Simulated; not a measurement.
**Mg2Ge: response to strain**

Base system: Mg2Ge in the anti-fluorite structure (space group Fm-3m, No. 225; a = 6.364 Å).

Strains are applied to the cell and any free atomic positions relax.

Calculations: PBEsol (PAW; 420 eV plane waves; spin-orbit coupling left out).

Notes on the quantities. energy relative to the base: free energy F.

| isotropic strain (%) | energy relative to the base (meV/atom) |
|---|---|
| -2.5 | 21.4 |
| -2 | 13.5 |
| -1.5 | ? |
| -0.5 | 0.8 |
| 0 | 0.0 |
| 0.5 | 0.8 |
| 1 | 3.1 |
| 2 | 11.9 |
| 2.5 | 18.3 |

Q: Fit ΔE = Aε² + Bε³ (ε in %) to the rows shown and predict the withheld row.

A: Least squares on the printed values gives A = 3.18 and B = -0.099 meV/atom (largest residual 0.0 meV/atom); this predicts 7.5 meV/atom, and the run gives 7.5 meV/atom, in agreement.

Stability against distortions was not tested. The final runs are not spin-polarised.
